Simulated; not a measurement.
We look at the energy of the reaction as written. Reaction: cell B + 32 NiSi (Pnma) → cell A + 64 Si (diamond). A negative value means that the right-hand side lies lower.

Cell A: a supercell of 64 sites of NiSi (Pnma) with P on a Si site (6 Ni at 2.22–2.38 Å); an odd number of electrons; spin state with PBE: no moments, k-point mesh 4×2×2.
```xyz
64
Lattice="6.7459 0.0000 0.0000 0.0000 10.3142 0.0000 0.0000 0.0000 11.2423" Properties=species:S:1:pos:R:3 pbc="T T T"
Si     2.5151     4.2467     3.2656
Si     0.8432     0.9203     2.3431
Si     0.8432     3.5020     0.4703
Si     2.5178     1.6393     5.1360
Ni     0.8432     2.6240     3.8738
Ni     2.5288     2.5350     1.7579
Ni     2.5308     5.1154     1.0533
Ni     0.8432     0.0322     4.5659
Si     2.5361     4.2376     8.9117
Si     0.8432     0.9568     7.9353
Si     0.8432     3.4887     6.1130
Si     2.5248     1.6593    10.7739
Ni     0.8432     2.6269     9.4724
Ni     2.5953     2.5513     7.3531
Ni     2.5524     5.0981     6.6750
Ni     0.8432     0.0504    10.1798
Si     2.5329     9.3941     3.2825
Si     0.8432     6.0769     2.3419
Si     0.8432     8.6599     0.4654
Si     2.5267     6.8129     5.1541
Ni     0.8432     7.7777     3.8665
Ni     2.5271     7.6931     1.7576
Ni     2.5302    10.2728     1.0593
Ni     0.8432     5.1974     4.5769
Si     2.5237     9.3961     8.9016
Si     0.8432     6.0602     7.9492
Si     0.8432     8.6541     6.0938
Si     2.5300     6.8203    10.7727
Ni     0.8432     7.7739     9.4800
Ni     2.5260     7.6886     7.3776
Ni     2.5314    10.2757     6.6767
Ni     0.8432     5.2008    10.1818
Si     5.9172     4.2467     3.2656
Si     4.2162     0.9265     2.3477
Si     4.2162     3.4955     0.4710
Si     5.9145     1.6393     5.1360
Ni     4.2162     2.6293     3.8872
Ni     5.9035     2.5350     1.7579
Ni     5.9016     5.1154     1.0533
Ni     4.2162     0.0500     4.5707
Si     5.8962     4.2376     8.9117
Si     4.2162     0.8914     7.9851
P      4.2162     3.5153     6.0514
Si     5.9075     1.6593    10.7739
Ni     4.2162     2.6184     9.4978
Ni     5.8370     2.5513     7.3531
Ni     5.8799     5.0981     6.6750
Ni     4.2162     0.0410    10.1944
Si     5.8995     9.3941     3.2825
Si     4.2162     6.0774     2.3405
Si     4.2162     8.6548     0.4765
Si     5.9056     6.8129     5.1541
Ni     4.2162     7.7737     3.8692
Ni     5.9052     7.6931     1.7576
Ni     5.9021    10.2728     1.0593
Ni     4.2162     5.1751     4.5729
Si     5.9086     9.3961     8.9016
Si     4.2162     6.0866     7.9833
Si     4.2162     8.6500     6.0911
Si     5.9023     6.8203    10.7727
Ni     4.2162     7.7881     9.4903
Ni     5.9063     7.6886     7.3776
Ni     5.9009    10.2757     6.6767
Ni     4.2162     5.2059    10.1992
```

Cell B: a supercell of 64 sites of Si (diamond, Fd-3m) with P on a Si site (4 Si at 2.37 Å); an odd number of electrons; spin state with PBE: no moments, k-point mesh 2×2×2.
```xyz
64
Lattice="10.9400 0.0000 0.0000 0.0000 10.9400 0.0000 0.0000 0.0000 10.9400" Properties=species:S:1:pos:R:3 pbc="T T T"
Si     1.3656     4.1006     1.3694
Si    -0.0009     0.0009     2.7341
Si     1.3656     1.3694     4.1006
Si    -0.0009     2.7341     0.0009
Si     4.1186     4.1073     4.1073
Si     2.7332    -0.0078    -0.0078
Si     4.1025     1.3675     1.3675
Si     2.7332     2.7428     2.7428
Si     1.3723     4.1073     6.8536
Si     0.0078    -0.0078     8.2067
Si     1.3656     1.3656     9.5744
Si     0.0078     2.7428     5.4682
Si     4.0864     4.1073     9.5676
Si     2.7333     0.0074     5.4683
Si     4.1025     1.3675     6.8375
Si     2.7333     2.7276     8.2067
Si     1.3656     9.5744     1.3656
Si     0.0078     5.4682     2.7428
Si     1.3723     6.8536     4.1073
Si     0.0078     8.2067    -0.0078
Si     4.0864     9.5676     4.1073
Si     2.7333     5.4683     0.0074
Si     4.1025     6.8375     1.3675
Si     2.7333     8.2067     2.7276
Si     1.3723     9.5676     6.8214
Si    -0.0074     5.4683     8.2067
Si     1.3723     6.8214     9.5676
Si    -0.0074     8.2067     5.4683
Si     4.1186     9.5676     9.5676
Si     2.7342     5.4691     5.4691
P      4.1025     6.8375     6.8375
Si     2.7342     8.2058     8.2058
Si     6.8394     4.1006     1.3656
Si     5.4717    -0.0078     2.7428
Si     6.8394     1.3656     4.1006
Si     5.4717     2.7428    -0.0078
Si     9.5743     4.1006     4.1006
Si     8.2059     0.0009     0.0009
Si     9.5725     1.3675     1.3675
Si     8.2059     2.7341     2.7341
Si     6.8326     4.1073     6.8214
Si     5.4717     0.0074     8.2067
Si     6.8394     1.3694     9.5744
Si     5.4717     2.7276     5.4683
Si     9.5706     4.1006     9.5744
Si     8.1972    -0.0078     5.4682
Si     9.5725     1.3675     6.8375
Si     8.1972     2.7428     8.2067
Si     6.8394     9.5744     1.3694
Si     5.4717     5.4683     2.7276
Si     6.8326     6.8214     4.1073
Si     5.4717     8.2067     0.0074
Si     9.5706     9.5744     4.1006
Si     8.1972     5.4682    -0.0078
Si     9.5725     6.8375     1.3675
Si     8.1972     8.2067     2.7428
Si     6.8326     9.5676     6.8536
Si     5.4708     5.4691     8.2058
Si     6.8326     6.8536     9.5676
Si     5.4708     8.2058     5.4691
Si     9.5743     9.5744     9.5744
Si     8.2124     5.4683     5.4683
Si     9.5725     6.8375     6.8375
Si     8.2124     8.2067     8.2067
```

Reference: Si (diamond, Fd-3m), 64 atoms in the cell, the relaxed perfect crystal repeated, atoms not moved again, k-point mesh 2×2×2 on the run's own vectors.

Reference: NiSi (Pnma), 64 atoms in the cell, the relaxed perfect crystal repeated, atoms not moved again; spin state with PBE: no moments, k-point mesh 4×2×2 on the run's own vectors.

Plane-wave PAW calculations with the program, its default PAW set, cutoff 420 eV, 500 eV for r2SCAN. The structures are at rest with PBE, within the held lattices; other levels are single points on them. Neutral cells; Fermi-Dirac smearing of at most 0.05 eV in the solids, energies taken to zero width. The lattices are those relaxed with PBE, so at other levels the solids can be strained, which adds to the spread. Larger cells are relaxed from a start prepared with the learned potential CHGNet, on a coarser mesh till forces fall under 0.03 eV/Å, which some starts already meet. A dispersion term (D3(BJ), or D4 for r2SCAN) was computed beside these levels and is taken off wherever the name lacks it. The PAW files were made for PBE and serve at the other functionals too. Space groups of crystals are read within 0.01 Å. Static lattices, no vibrational contributions. The structures are the rest points that the relaxations reached, not proven lowest. Values are for these cell sizes. Cell A has symmetry Pm within 0.02 Å and got no random move, so less symmetric positions, which may lie lower, weren't tried.

Q: Estimate the value that PBE returns for this input.

A: -0.01 eV, for cell B + 32 NiSi (Pnma) → cell A + 64 Si (diamond).

Q: List the value at the remaining levels and say how far they part.

A: 
```tsv
Level	value (eV)	less PBE
r2SCAN	-0.13	-0.12
```

The levels shown span 0.12 eV, from r2SCAN (-0.13) to PBE (-0.01).
